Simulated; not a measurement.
A geometry from early in the relaxation of a constructed model of the (111) surface of fcc Ir, a layer of V in place of the third plane (bottom of the slab: a bare face, its two planes held).

```xyz
6
Lattice="2.7372 0.0000 0.0000 -1.3686 2.3705 0.0000 0.0000 0.0000 27.5000" Properties=species:S:1:pos:R:3 pbc="T T T"
Ir     0.0000     1.5803     8.0907
Ir     1.3686     0.7902    10.3256
Ir     0.0000     0.0000    12.6999
V      0.0000     1.5803    14.8680
Ir     1.3686     0.7902    16.9800
Ir     0.0000     0.0000    19.2630
```

Model: 6-atom slab, 11.3 Å thick at the start with caps and adatoms (thin: gaps and levels are the slab's own), 16x16x1 mesh, Fermi-Dirac 0.1 eV, dipole correction, one frame; held to the start's symmetry, so lower structures may exist; spin-polarised, no spin-orbit, no U.

### Question
Which of the free atoms feel forces over three tenths of the largest in PBE, and what are they? Held atoms (counted from 1): 1, 2.

### Answer


```
atom  Fx (eV/Å)    Fy     Fz
----  ---------  ----  -----
V4         0.00  0.00  -0.44
```
